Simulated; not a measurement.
# What x(Zn) = 0.5, 8 atoms, Pmn2_1 does to CdTe

The reference is CdTe in the zinc blende structure (space group F-43m, No. 216; a = 6.6180 Å).

The other end (x = 1) is ZnTe in the zinc blende structure (space group F-43m, No. 216): 29.49 Å³/atom, gap 1.08 eV.

Perturbation: a fraction x = 0.5 of the Cd sites is given to Zn, ordered in a cell of 8 atoms (starting symmetry Pmn2_1) and fully relaxed.

All numbers come from PBE (plane waves to 420 eV, PAW, scalar-relativistic without spin-orbit coupling). k-mesh 7×4×5 (Γ-centred); smearing 0.05 eV (Fermi–Dirac), for the changed cell.

```csv
quantity,base,changed,shift
density,5.50 g/cm³,5.50 g/cm³,0.00 g/cm³
shortest interatomic distance,5.415 bohr,5.054 bohr,-0.3616 bohr
band gap,0.59 eV,0.74 eV,+0.15 eV
"gap character (in this cell's own zone, which can be folded)",direct at Γ,direct at Γ,–
electron mass,0.053 mₑ (at Γ),0.063 mₑ (at Γ),–
"valence-band top at Γ (three highest levels, from the VBM)","0.00, 0.00, 0.00 eV","0.00, -0.04, -0.05 eV",–
mixing energy,–,+9 meV/atom,–
deviation of the volume from the linear (Vegard-type) interpolation,–,-0.5 %,–
"bowing parameter b of this ordering, from Eg = [1−x] Eg[0] + x Eg[1] − b x [1−x]",–,0.4 eV,–
mean first-shell distances,–,"Cd–Te 2.850 Å (end compound 2.866 Å), Zn–Te 2.694 Å (end compound 2.676 Å)",–
```

These are small ordered cells, not random alloys; other orderings at the same x differ. Spin-orbit coupling, missing from the scalar runs, can matter with Te. Effective masses come from finite differences of ±0.01 Å⁻¹. Stability against distortions was not tested. k-point labels follow each cell's own Brillouin zone.

The program is a first-principles code.
